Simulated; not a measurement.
Output of an unnamed-code run (abridged):

```
WARN the atoms were moved onto the symmetric positions of the space group found under crystal.symmetry.tolerance 1.0e-5 (fractional …
WARN dft: RAYON_NUM_THREADS=1 ignored (pool sized by the plan → 1); use --threads N
Pseudopotentials: kind: paw
Pseudopotential: V, paw, valence charge 13
Pseudopotential: Se, paw, valence charge 16
Crystal: 6 atoms, lattice volume = 235.194 Å³
Basis set: ecut = 420 eV, 4579 PW (Γ)
Bands: 57, of which v1, the nominal top of the filled ones, is band 45 counted from 1 (44 counted from 0)
Symmetry: 12 space group operations
Space group: P-3m1 (ITA 164), of the structure as read, at distance tolerance 6.2e-5 Å
Magnetic group: BNS 164.85 (UNI 1315), of the structure as read, at distance tolerance 6.2e-5 Å
k-points: 7 of 36
PAW frozen core: V, regenerated for the run's functional, and the local potential with it
PAW frozen core: Se, regenerated for the run's functional, and the local potential with it
Initial density: superposition of atomic densities (neutral atoms: chi_scale 0, normalization atom)
Starting moments: Σ|m| = 4 μB on 2 of 6 sites
Initial wavefunctions: pseudopotential atomic-orbital guess
Eigensolver: davidson
Functional: x = slater, c = lda
SCF iter   1: F=—  HF=-27259.787832 eV  |F-HF|=—  |Δ(HF+E_count)|=         —  Δρ=4.91e-2 (↑4.91e-2 ↓2.37e-2)  dr2=3.51e0  dr2_m=2.48e0  M=1.205 μB ∫|m|=1.423 μB  β_m=0.30  ethr=3.10e-3  ⟨swp⟩=8.2  Hψ=3182  notcnv=0
Mixer restart at iter 1: flushing history
all-band conjugate gradients solve this SCF's bands
preconditioner: auto → LDOS
spin=Collinear: LDOS preconditioning applied to the charge; magnetization (m = ρ↑ − ρ↓) channel mixes plain (no charge-response kernel on spin).
SCF iter   2: F=—  HF=-27258.394352 eV  |F-HF|=—  |Δ(HF+E_count)|=    1.39e0  Δρ=3.17e-2 (↑3.17e-2 ↓1.69e-2)  dr2=1.16e0  dr2_m=1.13e0  M=1.215 μB ∫|m|=1.517 μB  β_m=0.52  ethr=3.10e-3  ⟨swp⟩=2.0  Hψ=1151  notcnv=0  defer=46
   [... lines left out ...]
iter 12 did not close the SCF: its close was put off for the exchange–correlation potential of the local minority spin (scf_convergence_deferred on its …
SCF iter  12: F=-27257.850821 eV  HF=-27257.850821 eV  |F-HF|=1.36e-8  |Δ(HF+E_count)|=   1.34e-8  Δρ=1.02e-6 (↑1.02e-6 ↓8.78e-7)  dr2=1.55e-8  dr2_m=1.31e-11  M=1.150 μB ∫|m|=1.467 μB  β_m=0.87  ethr=1.97e-11  ⟨swp⟩=11.6  Hψ=3520  notcnv=0
iter 13 met the thresholds in force, and the SCF goes on: an eigenvalue changes by 2.67 meV, over its tolerance of 1.00 meV (output.eigenvalues, Limitations)
SCF iter  13: F=-27257.850821 eV  HF=-27257.850821 eV  |F-HF|=2.22e-9  |Δ(HF+E_count)|=   2.29e-9  Δρ=4.81e-7 (↑4.81e-7 ↓3.87e-7)  dr2=2.54e-9  dr2_m=5.13e-12  M=1.150 μB ∫|m|=1.467 μB  β_m=0.79  ethr=1.72e-11  ⟨swp⟩=2.2  Hψ=2254  notcnv=0
SCF iter  14: F=-27257.850821 eV  HF=-27257.850821 eV  |F-HF|=8.37e-11  |Δ(HF+E_count)|=  5.46e-11  Δρ=8.42e-8 (↑6.70e-8 ↓8.42e-8)  dr2=1.09e-10  dr2_m=3.29e-13  M=1.150 μB ∫|m|=1.467 μB  ethr=2.82e-12  ⟨swp⟩=1.2  Hψ=1762  notcnv=0
SCF 1 converged in 14 iterations: F = -27257.850821 eV  dr2 = 1.09e-10
SCF converged after 14 iterations
an eigenvalue changed by more than its tolerance at an iteration that met the thresholds in force, so the SCF went on 1 time …
Magnetization: 1.1499 μB (45.5749 up, 44.4251 down)
Absolute magnetization: 1.4614 μB (∫|ρ↑−ρ↓|, with the PAW one-centre terms)
Spin contamination: 0.0251 ħ² per cell (⟨S²⟩ above its minimum at these occupations)
Per-site moments (μB) at R_I (Å): [(0.5493356832317174, 1.0269218790811814), (-0.026037768838636354, 1.0269218790811814), (-0.027188896985357834, 1.0269454862582073), (0.5493356832317174, 1.026921879081181), (-0.027188896985357702, [...]
Free energy (F): -27257.850821 eV
Harris-Foulkes:  -27257.850821 eV  (|F-HF|=8.37e-11)
Internal energy: -27257.833215 eV  (E = F + TS)
E sigma→0 (E₀):  -27257.842018 eV
Entropy (-TS):   -0.017606 eV (-2.934 meV/atom)
Fermi energy:    2.700795 eV
--- Per-component energies (eV) ---
  E_band       = -2559.735288
  E_kinetic    = 1144.955325
  E_local      = -80897.319660  (includes V_loc(G=0)·N_el)
  E_nonlocal   = -2437.956228
  E_hartree    = 39947.833938
  E_xc         = -672.068019
  E_vxc        = -722.409525  (∫ρ·V_xc dr)
  E_paw        = -9430.634300  (= ΣΔE_a)
  E_vpaw       = 457.327036  (= ΣTr[D̂ρ^β])
  E_aug_tail   = -0.001788  (compensation charges beyond the density's cutoff)
  E_ewald      = 25077.795768
  E_core_change = 9.561749  (= ΣΔE_core)
  E_smearing   = -0.017606  (= −TS)
  E_closure    = -0.000000  (closes the sum)
  Σ components = -27257.850821   (vs F -27257.850821, Δ=0.00e0)
--- Forces (eV/Å), atoms counted from 1 ---
  atom   1  V      0.00000000    -0.00000000     0.07639384
  atom   2  Se     0.00000000    -0.00000000     0.25428684
  atom   3  Se    -0.00000000     0.00000000    -0.18283498
  atom   4  V     -0.00000000     0.00000000    -0.07639384
  atom   5  Se     0.00000000    -0.00000000     0.18283498
  atom   6  Se    -0.00000000     0.00000000    -0.25428684
  max |Σ_I F_I| component: 5.55e-17 eV/Å
--- Stress (GPa, compression-positive) ---
       -4.438020       0.000000      -0.000000
        0.000000      -4.438020       0.000000
       -0.000000       0.000000      -1.544273
  P = ⅓ Tr σ = -3.4734 GPa (-34.734 kbar)
  The stress holds the Pulay correction. Without it, at fixed plane waves, as pw.x and ABINIT print it: P = -3.4945 GPa
--- Band table (eV; the first three rows and the last of 14) ---
  k-point 0 ↑: bands = ["-61.6971", "-61.6971", "-45.0909", "-45.0909", "-45.0908", "-45.0908", "-45.0587", "-45.0587", "-45.0586", "-45.0586", "-45.0451", "-45.0451", "-45.0451", "-45.0451", "-45.0437", "-45.0435", "-45.0051", "-45.0051", [...]
  k-point 1 ↑: bands = ["-61.6956", "-61.6956", "-45.0908", "-45.0908", "-45.0902", "-45.0901", "-45.0589", "-45.0588", "-45.0587", "-45.0586", "-45.0450", "-45.0450", "-45.0444", "-45.0444", "-45.0433", "-45.0432", "-45.0053", "-45.0053", [...]
  k-point 2 ↑: bands = ["-61.6926", "-61.6926", "-45.0907", "-45.0907", "-45.0888", "-45.0887", "-45.0593", "-45.0591", "-45.0590", "-45.0588", "-45.0449", "-45.0449", "-45.0430", "-45.0430", "-45.0426", "-45.0425", "-45.0057", "-45.0057", [...]
  k-point 6 ↓: bands = ["-61.1227", "-61.1227", "-45.0972", "-45.0971", "-45.0969", "-45.0969", "-45.0648", "-45.0648", "-45.0644", "-45.0642", "-45.0516", "-45.0516", "-45.0514", "-45.0514", "-45.0464", "-45.0464", "-45.0108", "-45.0108", [...]
```

The structure:

```
CELL_PARAMETERS angstrom
      3.40918     0.00000     0.00000
     -1.70459     2.95243     0.00000
      0.00000     0.00000    23.36660
ATOMIC_POSITIONS crystal
  V  0.00000 0.00000 0.36481
  Se 0.66667 0.33333 0.29957
  Se 0.33333 0.66667 0.43005
  V  0.00000 0.00000 0.63519
  Se 0.66667 0.33333 0.56995
  Se 0.33333 0.66667 0.70043
```
Moments meant for the start (each program seeds them in its own way; μB, in the order of the atoms V Se Se V Se Se): 2.0 0.0 0.0 2.0 0.0 0.0.

Q: Reconstruct the input of this run.

A: Other spellings and defaults could give the same log, and not every line can be read from it. The input that was run (DFT, LDA (PW92), plane waves, default PAW files made with PBE):

Unnamed-code input:
```yaml
# VSe2
crystal:
  lattice:
    - [3.409179, 0.000000, 0.000000]
    - [-1.704589, 2.952435, 0.000000]
    - [0.000000, 0.000000, 23.366605]
  atoms:
    - { symbol: V, position: [0.000000, 0.000000, 0.364807], spin: 2.0 }
    - { symbol: Se, position: [0.666667, 0.333333, 0.299573] }
    - { symbol: Se, position: [0.333333, 0.666667, 0.430045] }
    - { symbol: V, position: [0.000000, 0.000000, 0.635193], spin: 2.0 }
    - { symbol: Se, position: [0.666667, 0.333333, 0.569955] }
    - { symbol: Se, position: [0.333333, 0.666667, 0.700427] }
basis:
  ecutwfc: 420.0 eV
kpoints:
  mp_grid:
    grid: [6, 6, 1]
hamiltonian:
  xc: lda
  pseudopotentials:
    kind: paw
magnetization:
  spin_polarized: true
scf:
  occupations:
    method: gaussian
    width: 0.1 eV
output:
  forces: true
  eigenvalues: true
  stress: true
```

The starting cell comes from a database of computed structures (which also holds hypothetical and non-ambient phases and stackings), without a prior relaxation at this level. The slab is cut from that crystal, and its faces are unrelaxed. Its lattice was rescaled by up to half a per cent. The magnetic order is the one reached from the typed start; others were not searched systematically.

The unnamed code is a quantum-chemistry and plane-wave program.
